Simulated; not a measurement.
# Pulling apart fcc Ag on a (211) plane

A periodic column of 15 atoms of fcc Ag on a (211) plane, 12.7 Å high with a cross-section of 21.08 Å², is opened rigidly by δ between two planes (Ag and Ag) that lie 0.85 Å apart in the crystal; no atom relaxes. E is the energy per area over the closed crystal. It reaches 1.71 J/m² at δ = 3.5 Å and 1.732 J/m² at 7 Å, which is taken as W, the work of separation into unrelaxed faces. Rose's binding relation, made for metals, has E = W·[1 - (1 + t)·exp(-t)] with t = δ/λ, so each row gives a t, and t should be a line through zero in δ. At large t a small error in W moves t much: 1 % in W is about 0.05 at t = 3. All values below come from PBE (plane waves to 420 eV, PAW). All rows share a 14×6×4 k mesh and Fermi-Dirac smearing of 0.1 eV (energies taken to zero smearing), without spin polarisation or spin-orbit coupling.

| δ (Å) | t | E (J/m²) |
|---|---|---|
| 0.30 | 0.52 | 0.167 |
| 0.45 | 0.77 | 0.315 |
| 0.60 | 1.02 | 0.473 |
| 0.80 | 1.35 | 0.679 |
| 1.00 | 1.68 | 0.869 |
| 1.70 | ? | ? |

Fit t of the 5 rows that show it with a straight line. With u = δ - 0.63, the rows have u = -0.33000, -0.18000, -0.03000, 0.17000, 0.37000. Means: u 0, t 1.068. About the means, the sum of products is 0.51030 and the sum of squares of u is 0.30800; the slope is their ratio. Least squares gives t = 1.068 + 1.657·u. Residuals (row less fit): -0.001, 0.000, 0.002, 0.000, -0.001; standard error 0.001 (degrees of freedom: 3). The slope gives λ = 0.60 Å, and the line's value at δ = 0 is 0.02, where the relation has zero. The relation's largest opening stress is W/(e·λ) = 1.732/(2.718 × 0.60) × 10 = 11 GPa; the steepest step between computed openings has 11 GPa.

Question: Predict the withheld t at δ = 1.70 from the fit, and compare with the calculation.

Answer: u = 1.07000, so t = 1.068 + 1.657 × 1.07000 = 2.841. The calculation gives 2.86, 0.019 above the prediction (0.8 % of the range of t in the table). The row lies outside the fitted rows, so this is an extrapolation.

 Openings of 0.15, 1.3, 2.2 and 2.8 Å were run too and aren't shown. Only series are tabulated where E rises all the way to W of 0.6 J/m² or more and the shown t lie near a line through zero, so the table doesn't show how often the relation holds.

In energy, the predicted t means E = 1.732 × [1 - (1 + 2.84)·exp(-2.84)] = 1.34 J/m², against 1.35 J/m² from the run.

Each row is one calculation, so residuals can be the form's limits or numerical noise.
